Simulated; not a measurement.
Au: response to strain

Consider Au in the fcc (Cu type) structure (space group Fm-3m, No. 225; relaxed with 0.1 eV smearing).

Au is taken in the cubic space group Fm-3m (No. 225), the fcc (Cu type) structure, Pearson symbol cF4. Cell: a = b = c = 4.048 Å, α = β = γ = 90.00°. Au on 4a is surrounded by 12 Au at 2.862 Å (cuboctahedral). (Neighbours: up to the widest gap in distance over summed covalent radii, below 1.35, at either atom.)
(The calculation used a cell of 1 atom; values per cell refer to that cell.)

Strains are applied to the cell and any free atomic positions relax.

All numbers come from LDA, PAW, 420 eV (no spin-orbit coupling).

Candidates:
(a) isotropic strain −1.50 %
(b) isotropic strain −1.00 %
(c) isotropic strain −2.50 %

Notes on the quantities. energy relative to the base: free energy F.

### Question
Order them by energy relative to the base, highest first.

### Answer
(c) isotropic strain −2.50 % (+64 meV/atom), (a) isotropic strain −1.50 % (+22 meV/atom), (b) isotropic strain −1.00 % (+9.5 meV/atom)

No phonon test of stability was made.
